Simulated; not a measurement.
**By hand: energy of one form of Ru over another**

This concerns the energy of one form of Ru over another. The value is E(A) − E(B), in meV per atom.

A: Ru (bcc, Im-3m), 1 atom in the cell; this is a structure built by hand that this text hasn't matched to a measured one; spin state with PBE: run without spin.
```yaml
crystal:
  lattice:
    - [-1.52754, 1.52754, 1.52754]
    - [1.52754, -1.52754, 1.52754]
    - [1.52754, 1.52754, -1.52754]
  atoms:
    - { symbol: Ru, position: [0.00000, 0.00000, 0.00000] }
```

B: Ru (hcp, P6₃/mmc), 2 atoms in the cell; spin state with PBE: run without spin. Conventional cell: a = b = 2.722 Å, c = 4.294 Å, α = β = 90.00°, γ = 120.00°.

Method: PAW, neutral cells at 0 K with nuclei at rest, on structures from PBE. The program runs with its PAW set soft_1. Other levels take these structures. The lattices are those relaxed with PBE, so at other levels the solids can be strained, which adds to the spread. A dispersion term (D3(BJ), or D4 for r2SCAN) was computed beside these levels and is taken off wherever the name lacks it. Space groups of crystals are read within 0.01 Å. No phonons were computed, so the higher form may be unstable once its symmetry is let go.

Total energies of the cells in eV, at zero smearing width. They compare only within one column; the weights balance every element.

| cell | atoms | weight | r2SCAN | r2SCAN+D4 |
|---|---|---|---|---|
| A: Ru (bcc) | 1 | +2 | -5890.08039 | -5890.24855 |
| B: Ru (hcp) | 2 | −1 | -11781.47543 | -11781.82181 |

r2SCAN: 2 × (-5890.08039) − (-11781.47543) = 1.315 eV; dividing by 2 atoms gives 657 meV/atom.

r2SCAN+D4: 2 × (-5890.24855) − (-11781.82181) = 1.325 eV; dividing by 2 atoms gives 662 meV/atom.

What follows from the r2SCAN value: Against the thermal energy at 300 K, k_BT = 25.9 meV, the difference of 657.3 meV per atom is 25 k_BT. To turn the order at 1000 K, where k_BT = 86.2 meV, the higher one would need 7.6 k_B per atom more entropy.
